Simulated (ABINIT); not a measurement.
Input and output of a self-consistent single point for Sn (I4_1/amd, 2 atoms in the cell) (ABINIT)

Computed with PBE, norm-conserving pseudopotentials (PseudoDojo nc-sr-05 PBE standard) (plane waves; ABINIT).

Input as run:

```
# Sn, PseudoDojo nc-sr-05 PBE standard
pp_dirpath "./"
pseudos "Sn.upf"
acell 3*1.0 Angstrom
rprim
        -2.9951210000    2.9951210000    1.6292070000
         2.9951210000   -2.9951210000    1.6292070000
         2.9951210000    2.9951210000   -1.6292070000
natom 2
ntypat 1
znucl 50
typat 1 1
xcart
        -0.0000000000    5.6599584001    1.5393775152
         0.0000000000    0.0000000000    0.0000000000
ecut 36
ixc 11
occopt 7
tsmear 0.00183747
nband 19
kptopt 1
ngkpt 8 8 8
nshiftk 1
shiftk 0 0 0
nstep 100
tolvrs 1.0e-10
prtwf 0
prtden 0
enunit 1
```

The program printed (abridged):

```
 Symmetries : space group I4_1/a m d (#141); Bravais tI (body-center tetrag.)

 -outvars: echo values of preprocessed input variables --------
            acell      1.8897261329E+00  1.8897261329E+00  1.8897261329E+00 Bohr
             ecut      3.60000000E+01 Hartree
           enunit           1
              ixc          11
         kptrlatt        8    0    0      0    8    0      0    0    8
          kptrlen      4.92600807E+01
            natom           2
            nband          19
            ngfft          48      48      48
             nkpt          59
            nstep         100
             nsym          16
           ntypat           1
           occopt           7
            rprim     -2.9951210000E+00  2.9951210000E+00  1.6292070000E+00
                       2.9951210000E+00 -2.9951210000E+00  1.6292070000E+00
                       2.9951210000E+00  2.9951210000E+00 -1.6292070000E+00
          spgroup         141
           tolvrs      1.00000000E-10
           tsmear      1.83747000E-03 Hartree
            typat      1  1
             xred      7.4999999836E-01  2.4999999946E-01  4.9999999891E-01
                      -1.6366561439E-09 -5.4324799520E-10 -1.0934081626E-09
            znucl       50.00000

== DATASET  1 ==================================================================

 Exchange-correlation functional for the present dataset will be:
  GGA: Perdew-Burke-Ernzerhof functional - ixc=11
 Citation for XC functional:
  J.P.Perdew, K.Burke, M.Ernzerhof, PRL 77, 3865 (1996)

 Real(R)+Recip(G) space primitive vectors, cartesian coordinates (Bohr,Bohr^-1):
 R(1)= -5.6599584  5.6599584  3.0787550  G(1)=  0.0000000  0.0883399  0.1624033
 R(2)=  5.6599584 -5.6599584  3.0787550  G(2)=  0.0883399  0.0000000  0.1624033
 R(3)=  5.6599584  5.6599584 -3.0787550  G(3)=  0.0883399  0.0883399  0.0000000
 Unit cell volume ucvol=  3.9451326E+02 bohr^3
 Angles (23,13,12)=  9.74046713E+01  9.74046713E+01  1.37923188E+02 degrees

 getcut: wavevector=  0.0000  0.0000  0.0000  ngfft=  48  48  48
         ecut(hartree)=     36.000   => boxcut(ratio)=   2.07236

12 -101130 3 -1 1640                          pspcod,pspxc,lmax,lloc,mmax
     nproj     2     2     2     2

   3.09063142E+03                                ecore*ucvol(ha*bohr**3)

_setup2: Arith. and geom. avg. npw (full set) are    4070.545    4070.535

--- !BeginCycle
solver: {iscf: 7, nstep: 100, nline: 4, wfoptalg: 0, }
tolerances: {tolvrs: 1.00E-10, }
...

     iter   Etot(hartree)      deltaE(h)  residm     vres2
 ETOT  1  -157.08195369908    -1.571E+02 7.555E-01 2.398E+00
 ETOT  2  -157.67042475555    -5.885E-01 9.900E-03 1.919E+00
 ETOT  3  -157.67066156453    -2.368E-04 1.748E-03 1.311E-01
 ETOT  4  -157.67066523605    -3.672E-06 1.367E-03 3.174E-02
 ETOT  5  -157.67066807531    -2.839E-06 6.086E-04 6.941E-05
 ETOT  6  -157.67066808423    -8.915E-09 2.765E-04 6.909E-06
 ETOT  7  -157.67066808515    -9.184E-10 1.627E-04 7.006E-08
 ETOT  8  -157.67066808515    -6.281E-12 1.200E-04 1.214E-09
 ETOT  9  -157.67066808515    -1.052E-12 1.070E-04 1.860E-11

 At SCF step    9       vres2   =  1.86E-11 < tolvrs=  1.00E-10 =>converged.

 Cartesian components of stress tensor (hartree/bohr^3)
  sigma(1 1)=  5.05040405E-05  sigma(3 2)=  0.00000000E+00
  sigma(2 2)=  5.05040405E-05  sigma(3 1)=  0.00000000E+00
  sigma(3 3)=  2.32920205E-05  sigma(2 1)=  0.00000000E+00

 ----iterations are completed or convergence reached----

 reduced coordinates (array xred) for    2 atoms
       0.749999998363      0.249999999457      0.499999998907
      -0.000000001637     -0.000000000543     -0.000000001093
 cartesian forces (eV/Angstrom) at end:
    1     -0.00000000000000    -0.00000000000000    -0.00000000000000
    2     -0.00000000000000    -0.00000000000000    -0.00000000000000
 frms,max,avg= 0.0000000E+00 0.0000000E+00   0.000E+00  0.000E+00  0.000E+00 e/A
 length scales=  1.889726132886  1.889726132886  1.889726132886 bohr
              =  1.000000000000  1.000000000000  1.000000000000 angstroms
 Fermi (or HOMO) energy (eV) =   2.30947   Average Vxc (eV)= -10.17667
 Eigenvalues (   eV  ) for nkpt=  59  k points:
 kpt#   1, nband= 19, wtk=  0.00195, kpt=  0.0000  0.0000  0.0000 (reduced coord)
 -19.25253  -19.18233  -19.15056  -19.13588  -19.02138  -19.02138  -19.01256  -19.01256
 -18.94853  -18.85583   -8.26920   -1.53114    0.54104    0.54104    5.41284    8.17058
   8.17058    8.69937    8.79766
 prteigrs : prtvol=0 or 1, do not print more k-points.

--- !EnergyTerms
comment             : Components of total free energy in Hartree
kinetic             :  9.38570057679182E+01
hartree             :  3.56416962035255E+01
xc                  : -4.41254182912066E+01
Ewald energy        : -9.62380475981696E+01
psp_core            :  7.83403677633540E+00
local_psp           : -7.62207769575761E+01
non_local_psp       : -7.84190946680747E+01
internal            : -1.57670598767248E+02
'-kT*entropy'       : -6.93179059072475E-05
total_energy        : -1.57670668085154E+02
total_energy_eV     : -4.29043707272777E+03
band_energy         : -1.46061386731767E+01
...

-Cartesian components of stress tensor (GPa)         [Pressure= -1.2190E+00 GPa]
- sigma(1 1)=  1.48587992E+00  sigma(3 2)=  0.00000000E+00
- sigma(2 2)=  1.48587992E+00  sigma(3 1)=  0.00000000E+00
- sigma(3 3)=  6.85274788E-01  sigma(2 1)=  0.00000000E+00

 Calculation completed.
```

The run converged in 9 iterations.

The starting cell comes from a database of computed structures (which also holds hypothetical and non-ambient phases and stackings), without a prior relaxation at this level. Its lattice was rescaled by a random factor within 2.5 % of one.

Cost on one core of a shared machine: roughly 3 min.
